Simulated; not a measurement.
**Parameter sweep on a (100) slab of Cu3N (cut from a parent of space group no. 221; 12 atoms in the cell)**

```xyz
12
Lattice="3.8395 0.0000 0.0000 0.0000 3.8395 0.0000 0.0000 0.0000 25.5368" Properties=species:S:1:pos:R:3 pbc="T T T"
Cu     0.0000     1.9198     9.9073
Cu     0.0000     0.0000     8.0000
Cu     1.9198     0.0000     9.9073
Cu     0.0000     1.9198    13.7221
Cu     0.0000     0.0000    11.8147
Cu     1.9198     0.0000    13.7221
Cu     0.0000     1.9198    17.5368
Cu     0.0000     0.0000    15.6294
Cu     1.9198     0.0000    17.5368
N      0.0000     0.0000     9.9073
N      0.0000     0.0000    13.7221
N      0.0000     0.0000    17.5368
```

Base run A: LDA (PW92), PAW files made with PBE, self-consistent single point.

Its settings: basis.ecutwfc = 30.9 Ry; kpoints.mp_grid.grid = 7 7 1; hamiltonian.xc = lda; hamiltonian.pseudopotentials = {kind: paw} (the program's default PAW files); scf.occupations.method = methfessel_paxton; scf.occupations.width = 0.01 Ry.

The starting cell comes from a database of computed structures (which also holds hypothetical and non-ambient phases and stackings), without a prior relaxation at this level. The slab is cut from that crystal, and its faces are unrelaxed. Its lattice was rescaled in the plane by a random factor within 2.5 % of one. Spin polarisation is off. The two faces of this cut differ, and no dipole correction was used.

Runs:
- B: hamiltonian.xc: lda → pbe [PBE]
- C: hamiltonian.xc: lda → pbesol [PBEsol]
- D: hamiltonian.xc: lda → rpbe [RPBE]
- E: hamiltonian.xc: lda → revpbe [revPBE]
- F: hamiltonian.xc: lda → blyp [BLYP]
- G: basis.ecutwfc: 30.9 Ry → 36.7 Ry; hamiltonian.xc: lda → r2scan [r2SCAN]

**Question.** What does run B change against A?

**Answer.** The largest force goes from 0.973 to 0.375 eV/Å.

**Question.** What does run E change against A?

**Answer.** The largest force goes from 0.973 to 0.380 eV/Å.

| run | largest force (eV/Å) |
|---|---|
| A | 0.973 |
| B | 0.375 |
| C | 0.553 |
| D | 0.382 |
| E | 0.380 |
| F | 0.394 |
| G | 0.466 |

Keys are those of the program.
